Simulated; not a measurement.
Start of a relaxation of (Al,Ti)N alloy cell Al5Ti3N8 (rock salt start), prepared with a machine-learned potential:

```yaml
crystal:
  lattice:
    - [-0.05659, 4.17663, 4.17663]
    - [4.12004, 0.00000, 4.12004]
    - [4.12004, 4.12004, 0.00000]
  atoms:
    - { symbol: Ti, position: [0.00000, 0.00000, 0.00000] }
    - { symbol: Ti, position: [0.00000, 0.00000, 0.50000] }
    - { symbol: Al, position: [0.00005, 0.49998, 0.99997] }
    - { symbol: Ti, position: [0.00000, 0.50000, 0.50000] }
    - { symbol: Al, position: [0.50000, 0.00000, 0.00000] }
    - { symbol: Al, position: [0.50008, 0.99997, 0.49996] }
    - { symbol: Al, position: [0.50000, 0.50000, 0.00000] }
    - { symbol: Al, position: [0.50000, 0.50000, 0.50000] }
    - { symbol: N, position: [0.26556, 0.24883, 0.23678] }
    - { symbol: N, position: [0.26556, 0.24883, 0.74884] }
    - { symbol: N, position: [0.27316, 0.74228, 0.24228] }
    - { symbol: N, position: [0.26556, 0.73677, 0.74884] }
    - { symbol: N, position: [0.73440, 0.26324, 0.25119] }
    - { symbol: N, position: [0.72683, 0.25772, 0.75773] }
    - { symbol: N, position: [0.73440, 0.75118, 0.25119] }
    - { symbol: N, position: [0.73440, 0.75118, 0.76324] }
```

Computed with PBE (plane waves to 420 eV, PAW). No spin–orbit coupling; the runs are not spin-polarised. Its k-point mesh 5×5×5, Fermi–Dirac width 0.05 eV.

Held fixed: nothing of the cell; free forces relaxed under 0.03 eV/Å.

Q: What does it relax into, and how much energy is released?

A: The energy falls by 0.045 eV, and the end has space group R-3m, which the start already had to within small displacements.

```yaml
crystal:
  lattice:
    - [-0.05060, 4.17712, 4.17712]
    - [4.12652, 0.00000, 4.12652]
    - [4.12652, 4.12652, 0.00000]
  atoms:
    - { symbol: Ti, position: [0.00000, 0.00000, 0.00000] }
    - { symbol: Ti, position: [0.00000, 0.00000, 0.50000] }
    - { symbol: Al, position: [0.00001, 0.50000, 0.00000] }
    - { symbol: Ti, position: [0.00000, 0.50000, 0.50000] }
    - { symbol: Al, position: [0.50000, 0.00000, 0.00000] }
    - { symbol: Al, position: [0.50001, 0.00000, 0.50000] }
    - { symbol: Al, position: [0.50000, 0.50000, 0.00000] }
    - { symbol: Al, position: [0.50000, 0.50000, 0.50000] }
    - { symbol: N, position: [0.26127, 0.24977, 0.23919] }
    - { symbol: N, position: [0.26127, 0.24977, 0.74977] }
    - { symbol: N, position: [0.26975, 0.74342, 0.24342] }
    - { symbol: N, position: [0.26127, 0.73919, 0.74977] }
    - { symbol: N, position: [0.73872, 0.26081, 0.25023] }
    - { symbol: N, position: [0.73025, 0.25658, 0.75658] }
    - { symbol: N, position: [0.73872, 0.75023, 0.25023] }
    - { symbol: N, position: [0.73872, 0.75023, 0.76082] }
```
